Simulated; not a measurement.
A bare wurtzite AlN nanowire along [0001], 108 atoms a period, stretched and compressed along its axis from its relaxed period of 5.051 Å, atoms relaxed at each length.

Method: PBE (plane waves to 420 eV, PAW). Mesh 1×1×6. No spin polarisation, so a magnetic state wasn't tested. Periodic along z alone, with about 11 Å of vacuum beside it. An idealised model, cut from the bulk lattice. It keeps the symmetry and period of its start, so it need not be a minimum against all distortions. Buckling under compression is shut out by symmetry and the short period. Energies are free energies at a Fermi–Dirac width of 0.02 eV, from the unstrained cell.

```tsv
strain (%)	energy (meV a period)	axial force (nN)	PBE gap (eV)
-3.0	+810	-16.37	2.84
-1.5	+210	-8.69	2.82
0.0	0	-0.05	2.78
+1.5	+216	+9.27	2.73
+3.0	+885	+19.00	2.66
+6.0	+3607	+38.46	2.49
```

The slope of the force at zero strain is 600 nN.
